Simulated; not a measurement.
**Effect of tensor shear ε_xy = +0.57 % on Li2S**

The reference is Li2S in the anti-fluorite structure (space group Fm-3m, No. 225; a = 5.706 Å). Axes: x, y, z lie along the cube axes.

The change: tensor shear ε_xy = +0.57 % (engineering shear γ = 0.0114), atoms relaxed at fixed cell.

Method: PBE, no spin-orbit coupling. Settings: 10×10×10 k-points, 0.05 eV Fermi–Dirac smearing.

```csv
quantity,base,changed,shift
volume per atom,15.48 Å³,15.48 Å³,0.00 Å³
space group,Fm-3m (No. 225),Immm (No. 71),–
shortest interatomic distance,2.471 Å,2.463 Å,-0.008 Å
energy relative to the base (free energy F),0 meV/atom,+0.2 meV/atom,+0.2 meV/atom
"pressure (mean of the normal stresses, compression positive)",0.00 GPa,0.01 GPa,+0.005 GPa
band gap,3.39 eV,3.37 eV,-0.02 eV
gap character,–,"indirect, Γ → X",–
electron mass,"0.64 mₑ along k, 0.34 mₑ across (at X)","0.64 mₑ along k, 0.34 mₑ across (at X)",–
"valence-band top at Γ (three highest levels, from the VBM)","0.00, 0.00, 0.00 eV","0.00, -0.02, -0.04 eV",–
"stress (xx, yy, zz, yz, xz, xy; compression positive)",–,"(0.01, 0.01, 0.01, 0.00, 0.00, -0.39) GPa",–
```

Final structure:

```
Li2S
1.0
    0.01626     2.85283     2.85283
    2.85283     0.01626     2.85283
    2.86909     2.86909     0.00000
Li S
2 1
Direct
  0.24955   0.24955   0.25045
  0.75045   0.75045   0.74955
  0.00000   0.00000   0.00000
```

Cost of the whole job for the changed cell (relaxation, final SCF and bands): roughly 16 core-seconds.

The cells carry an imposed strain or load. Effective masses come from finite differences of ±0.01 Å⁻¹. Along k means along the line from Γ to the band edge. No phonon test of stability was made. Labels are those of the standard path for the cell's own space group.
